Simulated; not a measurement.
# How far PBE and r2SCAN part for Si, Si → Ir

Take Si in the diamond structure (space group Fd-3m, No. 227; a = 5.470 Å) as the base.

(Cell as relaxed with PBE.)

Levels (PAW, earlier PAW set): PBE (420 eV, no SOC); r2SCAN (500 eV, no spin-orbit coupling).

Each level relaxes its own structure.

```json
[
 {"base": "volume per atom", "PBE": "20.46 Å³", "r2SCAN": "20.17 Å³"},
 {"base": "lattice parameter a", "PBE": "5.470 Å", "r2SCAN": "5.444 Å"},
 {"base": "band gap", "PBE": "0.61 eV", "r2SCAN": "0.78 eV"}
]
```

One thing is altered: Ir takes the place of Si on all its sites; the structure is relaxed again.

```json
[
 {"quantity": "shortest interatomic distance", "PBE": "2.411 Å", "r2SCAN": "[?]"},
 {"quantity": "band gap", "PBE": "zero", "r2SCAN": "[?]"}
]
```

Predict the r2SCAN column.


- shortest interatomic distance, r2SCAN: 2.393 Å
- band gap, r2SCAN: zero

PBE's shortest interatomic distance lies 0.018 Å above r2SCAN's (0.7 %); the two agree on the band gap. Neither level is exact; r2SCAN is the comparison here, not a measurement.

No phonon test of stability was made. As relaxed here, Ir is a hypothetical phase, not in the database extracts checked. The final runs are not spin-polarised.
